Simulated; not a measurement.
N on monolayer 1H WS2, one in a 3x3 cell, started at the site 'top S'

Host crystal: monolayer 1H WS2, with a band gap (PBE, scalar-relativistic without spin-orbit coupling).

All values below come from PBE (plane waves to 420 eV, PAW).

Slab: 28 atoms; k 2x2x1, smearing 0.01 eV, dipole-corrected; 1 atoms held, the rest relaxed; held to the part of the start's symmetry that mesh and held atoms allow; spin-polarised, ending with about 1.0 μB a cell; orders that need a larger cell were not tried, no spin-orbit, no U, no dispersion correction. At the end it is bonded to S. In PBE it is, or lies within 0.03 eV of, the lowest of the starts that converged.

- adsorption energy against ½ N2(g): 3.99 eV
- change of the step from the bottom to the top vacuum level, against the clean slab: 0.66 eV
- energy released by relaxation: 0.69 eV
- height of the binding atom over the mean of the host atoms within 0.3 Å of the top one: 1.516 Å
- magnetic moment of the cell: 1.00 μB
- nearest host atoms of the binding atom: S at 1.54 Å, S at 3.47 Å, S at 3.47 Å
- largest move of a host atom: 0.05 Å
- cost: about 11 core-minutes (a rough figure)

A negative adsorption energy means that the adsorbate is more stable on the surface than in its reference.
